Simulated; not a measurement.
## NbCl5 (C2/m, No. 12)

Calculation: r²SCAN (PAW).

Numerical settings: plane-wave cutoff 560 eV, 4×4×6 k mesh (along the axes of the cell as run), Fermi–Dirac smearing 0.01 eV, no spin polarisation, scalar-relativistic PAW data made under PBE.

Cell (relaxed at this level):

```yaml
crystal:
  lattice:
    - [9.43733, -9.04520, 0.01231]
    - [9.43733, 9.04520, 0.01231]
    - [-0.06573, 0.00000, 6.00134]
  atoms:
    - { symbol: Nb, position: [0.89000, 0.11000, 0.00000] }
    - { symbol: Nb, position: [0.11000, 0.89000, 0.00000] }
    - { symbol: Cl, position: [0.00204, 0.19634, 0.77893] }
    - { symbol: Cl, position: [0.80366, 0.99796, 0.22107] }
    - { symbol: Cl, position: [0.99796, 0.80366, 0.22107] }
    - { symbol: Cl, position: [0.19634, 0.00204, 0.77893] }
    - { symbol: Cl, position: [0.05016, 0.05016, 0.22082] }
    - { symbol: Cl, position: [0.94984, 0.94984, 0.77918] }
    - { symbol: Cl, position: [0.19867, 0.57650, 0.28048] }
    - { symbol: Cl, position: [0.42350, 0.80133, 0.71952] }
    - { symbol: Cl, position: [0.80133, 0.42350, 0.71952] }
    - { symbol: Cl, position: [0.57650, 0.19867, 0.28048] }
    - { symbol: Cl, position: [0.38331, 0.38331, 0.30058] }
    - { symbol: Cl, position: [0.61669, 0.61669, 0.69942] }
    - { symbol: Nb, position: [0.22314, 0.44323, 0.51807] }
    - { symbol: Nb, position: [0.55677, 0.77686, 0.48193] }
    - { symbol: Nb, position: [0.77686, 0.55677, 0.48193] }
    - { symbol: Nb, position: [0.44323, 0.22314, 0.51807] }
    - { symbol: Cl, position: [0.33509, 0.52975, 0.74510] }
    - { symbol: Cl, position: [0.47025, 0.66491, 0.25490] }
    - { symbol: Cl, position: [0.66491, 0.47025, 0.25490] }
    - { symbol: Cl, position: [0.52975, 0.33509, 0.74510] }
    - { symbol: Cl, position: [0.28317, 0.28317, 0.73587] }
    - { symbol: Cl, position: [0.71683, 0.71683, 0.26413] }
    - { symbol: Cl, position: [0.86545, 0.24353, 0.24003] }
    - { symbol: Cl, position: [0.75647, 0.13455, 0.75997] }
    - { symbol: Cl, position: [0.13455, 0.75647, 0.75997] }
    - { symbol: Cl, position: [0.24353, 0.86545, 0.24003] }
    - { symbol: Cl, position: [0.08980, 0.46771, 0.75546] }
    - { symbol: Cl, position: [0.53229, 0.91020, 0.24454] }
    - { symbol: Cl, position: [0.91020, 0.53229, 0.24454] }
    - { symbol: Cl, position: [0.46771, 0.08980, 0.75546] }
    - { symbol: Cl, position: [0.13672, 0.33107, 0.29140] }
    - { symbol: Cl, position: [0.66893, 0.86328, 0.70860] }
    - { symbol: Cl, position: [0.86328, 0.66893, 0.70860] }
    - { symbol: Cl, position: [0.33107, 0.13672, 0.29140] }
```

For NbCl5 (C2/m, No. 12), the band gap is 2.52 eV and the smallest direct gap on the k points sampled is 2.54 eV.

Note: for a layered or molecular solid the relaxed cell lies over 5 % above the published volume, where the minimum can be shallow; the cell comes from a level without a dispersion term, which matters for the spacing of layers, chains or molecules; the volume lies 6 % above that of the published cell; this is the known ambient structure, built of Nb2Cl10 dimers, and symmetry holds it in the calculation.

Spin–orbit coupling is not included.

The computed numbers hold no vibrational or temperature effects.

The program is a quantum-chemistry and plane-wave code.
